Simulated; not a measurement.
Starting structure for CH3 on the 1x1 (100) surface of monoclinic HfO2 (cut with top plane 2 O), one in a 1x1 cell, started at the site 'hollow O-O-O over O at depth 6.8 Å'.

Host crystal: monoclinic HfO2, with a band gap (PBE, scalar-relativistic without spin-orbit coupling).

```yaml
crystal:
  lattice:
    - [5.21201, 0.00000, 0.00000]
    - [0.00000, 5.35246, 0.00000]
    - [0.00000, 0.00000, 28.50000]
  atoms:
    - { symbol: O, position: [0.18629, 0.86339, 0.33630] }
    - { symbol: O, position: [0.31371, 0.36339, 0.33630] }
    - { symbol: Hf, position: [0.07292, 0.16028, 0.37287] }
    - { symbol: Hf, position: [0.42708, 0.66028, 0.37287] }
    - { symbol: O, position: [0.73895, 0.90072, 0.39944] }
    - { symbol: O, position: [0.76105, 0.40072, 0.39944] }
    - { symbol: O, position: [0.24321, 0.43921, 0.42373] }
    - { symbol: O, position: [0.25679, 0.93921, 0.42373] }
    - { symbol: Hf, position: [0.55357, 0.17504, 0.45058] }
    - { symbol: Hf, position: [0.94643, 0.67504, 0.45058] }
    - { symbol: O, position: [0.66702, 0.50181, 0.48738] }
    - { symbol: O, position: [0.83298, 0.00181, 0.48738] }
    - { symbol: O, position: [0.16702, 0.67450, 0.51262] }
    - { symbol: O, position: [0.33298, 0.17450, 0.51262] }
    - { symbol: Hf, position: [0.05357, 0.00128, 0.54942] }
    - { symbol: Hf, position: [0.44643, 0.50128, 0.54942] }
    - { symbol: O, position: [0.74321, 0.73711, 0.57627] }
    - { symbol: O, position: [0.75679, 0.23711, 0.57627] }
    - { symbol: O, position: [0.23895, 0.27559, 0.60056] }
    - { symbol: O, position: [0.26105, 0.77559, 0.60056] }
    - { symbol: Hf, position: [0.57292, 0.01603, 0.62713] }
    - { symbol: Hf, position: [0.92708, 0.51603, 0.62713] }
    - { symbol: O, position: [0.68629, 0.31293, 0.66370] }
    - { symbol: O, position: [0.81371, 0.81293, 0.66370] }
    - { symbol: C, position: [0.18629, 0.45749, 0.70230] }
    - { symbol: H, position: [0.38391, 0.45749, 0.71528] }
    - { symbol: H, position: [0.08748, 0.62415, 0.71528] }
    - { symbol: H, position: [0.08748, 0.29084, 0.71528] }
```

Computed with PBE (plane waves to 420 eV, PAW).

Slab: 28 atoms, 9.3 Å thick at the start under the adsorbate (thin: gaps and levels are the slab's own); k 4x4x1, smearing 0.01 eV, dipole-corrected; 12 atoms held, the rest relaxed; no symmetry held; spin-polarised, no spin-orbit, no U, no dispersion correction. Held atoms (counted from 1): 1, 2, 3, 4, 5, 6, 7, 8, 9, 10, 11, 12.

Q: Which atoms move most when this structure relaxes, how far, and what energy is gained?

A: the energy falls by 0.51 eV. The run ends with a moment of 1.0 μB a cell. At the end the CH3 is still a radical, not chemically bonded to the surface: the host atom nearest to its carbon is a Hf at 2.76 Å, too far for a Hf–C bond. In PBE it is, or lies within 0.03 eV of, the lowest of the starts that converged. Moves over a fifth of the largest (Å, atoms counted from 1):

| atom | Δx | Δy | Δz |
|---|---|---|---|
| H27 | -0.01 | 0.05 | 0.45 |
| C25 | -0.09 | 0.05 | 0.37 |
| H26 | -0.08 | 0.06 | -0.36 |
| H28 | -0.06 | -0.01 | 0.20 |
| O24 | -0.10 | -0.02 | 0.03 |

Path of the relaxation:

```json
[
 {"step": "1", "E − E_final (eV)": "0.515", "largest force component (eV/Å)": "2.782"},
 {"step": "2", "E − E_final (eV)": "0.140", "largest force component (eV/Å)": "1.099"},
 {"step": "3", "E − E_final (eV)": "0.088", "largest force component (eV/Å)": "0.518"},
 {"step": "4", "E − E_final (eV)": "0.043", "largest force component (eV/Å)": "0.932"},
 {"step": "7", "E − E_final (eV)": "0.008", "largest force component (eV/Å)": "0.311"},
 {"step": "9", "E − E_final (eV)": "0.001", "largest force component (eV/Å)": "0.097"},
 {"step": "10", "E − E_final (eV)": "0.001", "largest force component (eV/Å)": "0.042"},
 {"step": "11", "E − E_final (eV)": "0.000", "largest force component (eV/Å)": "0.018"}
]
```
